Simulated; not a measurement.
(SrO)9/(MgS)5 rock salt (001) superlattice on SrO

A (001) superlattice of 9 layers of SrO and 5 of MgS (both in the rock salt type), in-plane lattice that of SrO; the cell holds Sr9O9Mg5S5.

All values below come from PBE (plane waves to 420 eV, PAW). Spin–orbit coupling is left out; PBE gaps are too small against experiment. Its k-point mesh 7×7×1, Fermi–Dirac width 0.01 eV.

* **period**: 36.65 Å
* **in-plane lattice vector**: 3.674 Å
* **strain of bulk MgS held on this lattice, in plane and along the normal**: -0.66 %, then +0.40 %
* **PBE gap of the superlattice over the mesh and listed points off it**: 2.06 eV
* **band offsets**: not given, since the middle of a layer isn't like its bulk (the averaged potential bends, or planes rumple or pair)

```
CELL_PARAMETERS angstrom
      3.67359     0.00000     0.00000
      0.00000     3.67359     0.00000
      0.00000     0.00000    36.64652
ATOMIC_POSITIONS crystal
  Sr 0.00000 0.00000 0.00208
  O  0.50000 0.50000 0.99949
  Sr 0.50000 0.50000 0.07200
  O  0.00000 0.00000 0.07263
  Sr 0.00000 0.00000 0.14300
  O  0.50000 0.50000 0.14282
  Sr 0.50000 0.50000 0.21385
  O  0.00000 0.00000 0.21389
  Sr 0.00000 0.00000 0.28472
  O  0.50000 0.50000 0.28472
  Sr 0.50000 0.50000 0.35559
  O  0.00000 0.00000 0.35554
  Sr 0.00000 0.00000 0.42644
  O  0.50000 0.50000 0.42661
  Sr 0.50000 0.50000 0.49743
  O  0.00000 0.00000 0.49680
  Sr 0.00000 0.00000 0.56735
  O  0.50000 0.50000 0.56994
  Mg 0.50000 0.50000 0.63718
  S  0.00000 0.00000 0.64359
  Mg 0.00000 0.00000 0.71409
  S  0.50000 0.50000 0.71241
  Mg 0.50000 0.50000 0.78472
  S  0.00000 0.00000 0.78472
  Mg 0.00000 0.00000 0.85534
  S  0.50000 0.50000 0.85702
  Mg 0.50000 0.50000 0.93225
  S  0.00000 0.00000 0.92585
```
